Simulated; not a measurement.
Starting structure for S on the 1x1 (110) surface of bcc W, one in a 2x1 cell, started at the site 'hollow W-W-W'.

```xyz
9
Lattice="5.5154 0.0000 0.0000 -0.9192 2.6000 0.0000 0.0000 0.0000 26.0000" Properties=species:S:1:pos:R:3 pbc="T T T"
W      0.9192     1.3000     9.6951
W      3.6769     1.3000     9.6951
W      0.0000     0.0000    11.8698
W      2.7577     0.0000    11.8698
W      0.9192     1.3000    14.1302
W      3.6769     1.3000    14.1302
W      0.0000     0.0000    16.3049
W      2.7577     0.0000    16.3049
S      0.4596     1.6250    18.4649
```

Computed with PBE (plane waves to 420 eV, PAW).

Slab: 9 atoms, 6.6 Å thick at the start under the adsorbate (thin: gaps and levels are the slab's own); k 6x12x1, smearing 0.1 eV, dipole-corrected; 4 atoms held, the rest relaxed; no symmetry held; no spin, no spin-orbit, no U, no dispersion correction. Held atoms (counted from 1): 1, 2, 3, 4.

Task: Which atoms move most when this structure relaxes, how far, and what energy is gained?

Result: the energy falls by 0.84 eV. At the end it is bonded to 3 W. In PBE it is, or lies within 0.03 eV of, the lowest of the starts that converged. Moves over a fifth of the largest (Å, atoms counted from 1):

```csv
atom,Δx,Δy,Δz
S9,-0.01,0.07,-0.41
W8,0.08,-0.05,0.03
W7,-0.05,0.02,0.08
```

Path of the relaxation:

```tsv
step	E − E_final (eV)	largest force component (eV/Å)
1	0.841	2.363
2	0.211	1.620
3	0.026	0.519
4	0.002	0.147
5	0.000	0.023
6	0.000	0.023
```
